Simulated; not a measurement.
**GeS: response to strain**

The reference is GeS in the GeS type structure (space group Pnma, No. 62; a = 10.097 Å, b = 3.644 Å, c = 4.019 Å; layered, stacked along the Cartesian x axis). Axes: x, y, z lie along a, b, c of the conventional cell.

Strains are applied to the cell and any free atomic positions relax; under biaxial strain the out-of-plane vector relaxes too.

Level of theory: plane-wave PAW DFT at the PBEsol-D3(BJ) level (unnamed code 420 eV), no SOC.

Notes on the quantities. band gap: an upper bound, as band edges are read at sampled k-points and the true extrema can lie between them; pressure: mean of the normal stresses, compression positive.

```json
[
 {"case": "base", "band gap": "0.56 eV", "pressure": "0.00 GPa", "volume per atom": "18.49 Å³"},
 {"case": "biaxial strain +3.90 %, plane normal [001], relaxed out of plane", "band gap": "0.52 eV", "pressure": "-1.86 GPa", "volume per atom": "19.33 Å³"},
 {"case": "isotropic strain −0.53 %", "band gap": "0.48 eV", "pressure": "0.86 GPa", "volume per atom": "18.19 Å³"},
 {"case": "uniaxial strain ε_xx = +4.84 %", "band gap": "0.29 eV", "pressure": "-1.14 GPa", "volume per atom": "19.38 Å³"}
]
```

No phonon test of stability was made. The D3 term's C6 switches between coordination references near this geometry, which can add small steps to energies. The zero or small gap of GeS under uniaxial strain ε_xx = +4.84 % can change with the level of theory.
